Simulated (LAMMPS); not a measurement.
LAMMPS input (classical MD, pair style sw, file CdTeZnSeHgS0.sw):

```
units metal
atom_style atomic
atom_modify map array
boundary p p p
read_data cell.data
pair_style sw
pair_coeff * * CdTeZnSeHgS0.sw Cd Te Zn Se Hg S
mass 1 112.4140
mass 2 127.6000
mass 3 65.3800
mass 4 78.9710
mass 5 200.5920
mass 6 32.0600
neighbor 1.5 bin
neigh_modify every 1 delay 0 check yes one 6000 page 200000
timestep 0.002
compute xu all property/atom xu yu zu
thermo_style custom step temp pe etotal enthalpy press vol lx ly lz
thermo_modify norm no flush no
thermo 1000
fix br all box/relax aniso 0 vmax 0.001
min_style cg
minimize 0 0.0001 3000 15000
unfix br
velocity all create 950 13000568 dist gaussian mom yes
fix md0 all npt temp 950 3040 0.1 iso 30000 30000 1.0 drag 2.0
run 1500
unfix md0
fix md0 all npt temp 3040 3040 0.1 iso 30000 30000 1.0 drag 2.0
run 1000
unfix md0
fix md0 all npt temp 3040 3040 0.1 iso 30000 30000 1.0
run 3000
unfix md0
change_box all x scale 1.03 y scale 1.03 z scale 1.03 remap
displace_atoms all random 0.6 0.6 0.6 13000568 units box
min_style cg
minimize 0 1 40 200
velocity all create 950 13000568 dist gaussian mom yes
fix md0 all npt temp 950 3610 0.1 iso 30000 30000 1.0 drag 2.0
run 1500
unfix md0
fix md0 all npt temp 3610 3610 0.1 iso 30000 30000 1.0 drag 2.0
run 1000
unfix md0
fix md0 all npt temp 3610 3610 0.1 iso 30000 30000 1.0
run 3000
unfix md0
fix md0 all nvt temp 2660 2660 0.1
run 1500
unfix md0
fix md0 all npt temp 2660 2660 0.1 iso 0 0 1.0
run 10000
unfix md0
fix md0 all npt temp 2660 300 0.1 iso 0 0 1.0
run 117992
unfix md0
fix md0 all npt temp 300 300 0.1 iso 0 0 1.0
run 5000
unfix md0
fix md0 all npt temp 300 300 0.1 iso 0 0 1.0
run 10000
unfix md0
fix md0 all nvt temp 300 300 1.0
run 5000
unfix md0
fix md0 all nve
run 1666
unfix md0
fix br all box/relax iso 0 vmax 0.001
min_style cg
minimize 0 0.0001 5000 25000
unfix br
```

The data file holds a crystal of ZnSe (zinc blende) with 50 % of Se sites S, 1728 atoms. The run melts it under pressure, and the melt is then cooled from 2660 K to 300 K at 1e+13 K/s, at zero pressure.

End of the log (thermodynamic rows thinned):

```
# run of 5000 steps: all nvt temp 300 300 1.0
   Step         temp           pe       etotal        press          vol           lx           ly           lz
 158582      298.405     -4433.24     -4366.63      -745.25      38654.1      33.8126       33.808      33.8141
 158782      299.098     -4433.05     -4366.29     -1189.96      38654.1      33.8126       33.808      33.8141
 158982      298.092     -4431.96     -4365.42     -759.292      38654.1      33.8126       33.808      33.8141
 159182      307.336     -4432.76     -4364.16     -710.515      38654.1      33.8126       33.808      33.8141
 159382      300.743     -4430.11     -4362.97     -1190.98      38654.1      33.8126       33.808      33.8141
 159582      300.518     -4429.44     -4362.36      -168.47      38654.1      33.8126       33.808      33.8141
 159782      293.679     -4427.74     -4362.18     -564.436      38654.1      33.8126       33.808      33.8141
 159982      304.694     -4430.27     -4362.25     -551.954      38654.1      33.8126       33.808      33.8141
 160182      299.804     -4429.39     -4362.47     -999.085      38654.1      33.8126       33.808      33.8141
 160382      302.996     -4430.46     -4362.82      491.993      38654.1      33.8126       33.808      33.8141
 160582      298.736     -4429.97     -4363.28     -195.097      38654.1      33.8126       33.808      33.8141
 160782      294.959     -4429.68     -4363.83     -40.7898      38654.1      33.8126       33.808      33.8141
 160982      299.961     -4431.41     -4364.45      838.986      38654.1      33.8126       33.808      33.8141
 161182      297.804     -4431.65     -4365.17     -635.683      38654.1      33.8126       33.808      33.8141
 161382       299.89     -4433.04      -4366.1     -801.672      38654.1      33.8126       33.808      33.8141
 161582       299.24        -4434      -4367.2     -72.8324      38654.1      33.8126       33.808      33.8141
 161782      288.837     -4432.66     -4368.19     -1554.57      38654.1      33.8126       33.808      33.8141
 161982      279.993     -4431.14     -4368.64     -1225.77      38654.1      33.8126       33.808      33.8141
 162182      294.246     -4433.98      -4368.3     -812.234      38654.1      33.8126       33.808      33.8141
 162382      289.718      -4431.5     -4366.83     -608.654      38654.1      33.8126       33.808      33.8141
 162582      301.392     -4432.23     -4364.95     -854.743      38654.1      33.8126       33.808      33.8141
 162782      297.446      -4430.3      -4363.9     -809.365      38654.1      33.8126       33.808      33.8141
 162982      301.945     -4430.72     -4363.32     -381.863      38654.1      33.8126       33.808      33.8141
 163182      297.154     -4429.22     -4362.88     -1007.11      38654.1      33.8126       33.808      33.8141
 163382      303.308     -4430.22     -4362.51     -1415.85      38654.1      33.8126       33.808      33.8141
# run of 1666 steps: all nve
   Step         temp           pe       etotal        press          vol           lx           ly           lz
 163534      311.641     -4431.87      -4362.3     -125.944      38654.1      33.8126       33.808      33.8141
 163600      305.424     -4430.48      -4362.3     -774.288      38654.1      33.8126       33.808      33.8141
 163666        299.4     -4429.13     -4362.29     -1545.74      38654.1      33.8126       33.808      33.8141
 163732      298.681     -4428.97     -4362.29     -1172.39      38654.1      33.8126       33.808      33.8141
 163798      303.166     -4429.97     -4362.29     -224.053      38654.1      33.8126       33.808      33.8141
 163864       294.51     -4428.03     -4362.29     -999.008      38654.1      33.8126       33.808      33.8141
 163930      300.618      -4429.4     -4362.29     -1193.03      38654.1      33.8126       33.808      33.8141
 163996      297.376     -4428.67     -4362.29     -1266.72      38654.1      33.8126       33.808      33.8141
 164062      306.898      -4430.8     -4362.29     -791.168      38654.1      33.8126       33.808      33.8141
 164128      300.776     -4429.43     -4362.29     -2360.55      38654.1      33.8126       33.808      33.8141
 164194      304.037     -4430.16     -4362.29     -904.869      38654.1      33.8126       33.808      33.8141
 164260      298.976     -4429.03     -4362.28     -1275.14      38654.1      33.8126       33.808      33.8141
 164326      297.534      -4428.7     -4362.29     -1603.11      38654.1      33.8126       33.808      33.8141
 164392      301.706     -4429.64     -4362.29       445.95      38654.1      33.8126       33.808      33.8141
 164458      303.607     -4430.07     -4362.29      39.8261      38654.1      33.8126       33.808      33.8141
 164524      301.066     -4429.49     -4362.29     -2020.49      38654.1      33.8126       33.808      33.8141
 164590      298.817     -4428.99     -4362.29     -1299.83      38654.1      33.8126       33.808      33.8141
 164656      297.445     -4428.69     -4362.29      -459.16      38654.1      33.8126       33.808      33.8141
 164722      310.481      -4431.6     -4362.29     -1670.95      38654.1      33.8126       33.808      33.8141
 164788      306.727     -4430.76     -4362.29      167.959      38654.1      33.8126       33.808      33.8141
 164854      309.944     -4431.48     -4362.29     -1329.03      38654.1      33.8126       33.808      33.8141
 164920       292.54     -4427.59     -4362.28     -1378.41      38654.1      33.8126       33.808      33.8141
 164986      308.329     -4431.12     -4362.29     -679.024      38654.1      33.8126       33.808      33.8141
 165052      303.768      -4430.1     -4362.29     -1071.66      38654.1      33.8126       33.808      33.8141
 165118      308.215     -4431.09     -4362.29     -433.282      38654.1      33.8126       33.808      33.8141
 165184      301.379     -4429.57     -4362.29     -1311.85      38654.1      33.8126       33.808      33.8141
```

| Quantity | Result |
|---|---|
| state found | glass |
| density | 4.49 g/cm³ (one sample) |
| volume per atom | 22.3 Å³ (one sample) |
| enthalpy per atom | -2.525 eV (one sample) |
| first peak of g(r), S-Zn | 2.40 Å, height 11.8 |
| coordination number of S by Zn | 4.10 (counted to 3.30 Å) |
